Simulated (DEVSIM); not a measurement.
# CdTe p-n junction from an implanted or diffused profile

Structure: CdTe p-n junction from an implanted or diffused profile, at 300 K.

```
layer (left to right)  material  thickness (μm)  Nd (cm⁻³)  τn (s)  τp (s)
---------------------  --------  --------------  ---------  ------  ------
1                          CdTe            8.60     1.3e15  1.1e-9  1.1e-9
```

Added acceptor profile: 4e16 cm⁻³ × exp(−(x − 0 μm)²/(2·(0.024 μm)²)). Left contact: ohmic. Right contact: ohmic. Voltage is applied to the left contact. Recombination: SRH at mid-gap. Mobility is constant in doping.

This is a model device: material constants are rounded textbook-type values typed into the input, and sizes, dopings and lifetimes were drawn at random. Values at 300 K.

```csv
parameter,CdTe
gap (eV),1.5
affinity (eV),4.28
permittivity,10.2
Nc (cm⁻³),8e17
Nv (cm⁻³),1.8e19
μn (cm²/Vs),1000
μp (cm²/Vs),80
```

Model (solved in DEVSIM): 1D drift-diffusion, Boltzmann statistics, complete ionisation; no tunnelling, impact ionisation, image-force lowering or self-heating.

```json
{
  "potential_step_across_the_device_at_zero_bias": "1.175 V",
  "Dark forward voltage at 1 A/cm²": "0.977 V",
  "Dark forward voltage at 100 A/cm²": "1.482 V"
}
```

Dark forward current:

```json
[
 {"V (V)": "0.05", "J (A/cm²)": "6.9e-10"},
 {"V (V)": "0.20", "J (A/cm²)": "1.9e-8"},
 {"V (V)": "0.35", "J (A/cm²)": "3.9e-7"},
 {"V (V)": "0.50", "J (A/cm²)": "8.1e-6"},
 {"V (V)": "0.65", "J (A/cm²)": "0.00018"},
 {"V (V)": "0.80", "J (A/cm²)": "0.0054"},
 {"V (V)": "0.95", "J (A/cm²)": "0.44"},
 {"V (V)": "1.05", "J (A/cm²)": "6.3"},
 {"V (V)": "1.20", "J (A/cm²)": "33"},
 {"V (V)": "1.35", "J (A/cm²)": "67"},
 {"V (V)": "1.50", "J (A/cm²)": "100"},
 {"V (V)": "1.65", "J (A/cm²)": "140"},
 {"V (V)": "1.80", "J (A/cm²)": "190"},
 {"V (V)": "1.95", "J (A/cm²)": "230"}
]
```

Small-signal capacitance in reverse bias (quasi-static):

| V (V) | C (nF/cm²) |
|---|---|
| -0.4 | 7.78 |
| -1 | 6.59 |
| -2 | 5.45 |
| -3 | 4.75 |
| -4 | 4.26 |
| -6 | 3.62 |
| -8 | 3.20 |
| -10 | 2.90 |
| -13 | 2.57 |
| -16 | 2.34 |
| -20 | 2.11 |
